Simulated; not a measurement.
**Li2O, response to strain**

The reference is Li$_{2}$O in the anti-fluorite structure (space group Fm-3m, No. 225).

```yaml
crystal:
  lattice:
    - [0.00000, 2.31307, 2.31307]
    - [2.31307, 0.00000, 2.31307]
    - [2.31307, 2.31307, 0.00000]
  atoms:
    - { symbol: O, position: [0.00000, 0.00000, 0.00000] }
    - { symbol: Li, position: [0.25000, 0.25000, 0.25000] }
    - { symbol: Li, position: [0.75000, 0.75000, 0.75000] }
```

Cartesian axes are those of the cell as printed.

Strains are applied to the cell and any free atomic positions relax; under biaxial strain the out-of-plane vector relaxes too; under stress the whole cell relaxes.

Levels (PAW): PBE (420 eV, scalar-relativistic without spin-orbit coupling); r2SCAN (500 eV, no spin-orbit coupling).

The base cell above is that of PBE; each level relaxes its own structures.

| case | shift of the gap caused by the change, PBE | shift of the gap caused by the change, r2SCAN |
|---|---|---|
| biaxial strain −1.02 %, plane normal [001], relaxed out of plane | +0.01 eV | +0.01 eV |
| biaxial strain +1.98 %, plane normal [001], relaxed out of plane | -0.15 eV | … |
| biaxial strain +3.14 %, plane normal [001], relaxed out of plane | -0.24 eV | … |
| biaxial strain +0.83 %, plane normal [110], relaxed out of plane | -0.05 eV | -0.06 eV |
| isotropic strain −1.39 % | +0.08 eV | +0.09 eV |
| uniaxial strain ε_xx = +0.46 % | -0.02 eV | … |
| uniaxial strain ε_yy = −2.20 % | -0.04 eV | -0.05 eV |
| uniaxial strain ε_zz = +0.74 % | -0.03 eV | -0.03 eV |
| tensor shear ε_xz = −0.65 % | -0.02 eV | … |
| tensor shear ε_yz = −2.16 % | -0.06 eV | -0.07 eV |
| uniaxial stress, 5 GPa tension along z | -0.10 eV | … |
| strain tensor (xx, yy, zz, yz, xz, xy) = (+0.02, −1.47, +0.56, −0.79, −0.83, +0.76) % | -0.06 eV | … |

### Question
Some entries are withheld; estimate them.

### Answer

- biaxial strain +1.98 %, plane normal [001], relaxed out of plane, shift of the gap caused by the change, r2SCAN: -0.17 eV
- biaxial strain +3.14 %, plane normal [001], relaxed out of plane, shift of the gap caused by the change, r2SCAN: -0.25 eV
- uniaxial strain ε_xx = +0.46 %, shift of the gap caused by the change, r2SCAN: -0.02 eV
- tensor shear ε_xz = −0.65 %, shift of the gap caused by the change, r2SCAN: -0.02 eV
- uniaxial stress, 5 GPa tension along z, shift of the gap caused by the change, r2SCAN: -0.10 eV
- strain tensor (xx, yy, zz, yz, xz, xy) = (+0.02, −1.47, +0.56, −0.79, −0.83, +0.76) %, shift of the gap caused by the change, r2SCAN: -0.07 eV

The two levels differ by at most about 0.02 eV. Near ties aside, they put the cases in the same order.

A biaxial case was relaxed in a doubled cell and then solved in the primitive one. Stability under load was not tested beyond the relaxation.
